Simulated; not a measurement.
Cost and result by functional for the adsorption energy of Cl on the 1x1 (101) (indexed on the two-atom tetragonal cell) surface of TiAl (cut with top plane Al + Ti), one in a 2x1 cell, started at the site 'bridge Ti-Ti (span 2.8 Å)', in the program (plane waves, PAW). Single points on the PBE structure, on one kind of machine; costs are rough ratios of the slab run's core time (references not counted) to the cheapest single point. r2SCAN's cost holds its higher cutoff (500 against 420 eV). The yardstick is r2SCAN, the highest level run here, not a measurement.

Slab: 17 atoms, 7.1 Å thick at the start under the adsorbate (thin: gaps and levels are the slab's own); k 5x6x1, smearing 0.1 eV, dipole-corrected; 8 atoms held, the rest relaxed; symmetry of the start imposed; no spin, no spin-orbit, no U, no dispersion correction. At the end it is bonded to Al + 2 Ti. In PBE it is, or lies within 0.03 eV of, the lowest of the starts that converged. These notes are the PBE run's. Adsorption energies are against ½ Cl2(g). A negative adsorption energy means that the adsorbate is more stable on the surface than in its reference.

```csv
functional,relative cost,adsorption energy (eV),less r2SCAN (eV)
RPBE,1,-2.79,0.55
r2SCAN,2,-3.34,0.00
PBE (the relaxed run's value),–,-3.01,0.33
```

Of the other levels, PBE lies closest to r2SCAN (0.33 eV) and RPBE furthest (0.55 eV). Differences are of unrounded values. Closeness to the yardstick is no proof of accuracy.

The program is a first-principles code.
